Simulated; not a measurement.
System: L1₀ (CuAu-type) FePd. Method: PBEsol (PAW).

Run with plane-wave cutoff 520 eV, 20×20×16 k mesh (along the axes of the cell as run), Fermi–Dirac smearing 0.05 eV, spin-polarised with parallel moments, scalar-relativistic PAW data made under PBE.

Computed at the level's own relaxed cell.

Estimate the magnetic moment (largest site, within a sphere), equilibrium lattice constant a (two-atom tetragonal cell), lattice parameter c (two-atom tetragonal cell), bulk modulus and volume per atom that the calculation returns.


- magnetic moment (largest site, within a sphere): 2.92 μB
- equilibrium lattice constant a (two-atom tetragonal cell): 2.666 Å
- lattice parameter c (two-atom tetragonal cell): 3.713 Å
- bulk modulus: 196 GPa
- volume per atom: 13.19 Å³/atom

The run finds no gap.

Note: the bulk modulus comes from volumes at which shape and atoms were relaxed.

Moments are spin moments.

Computed values are for the static lattice.
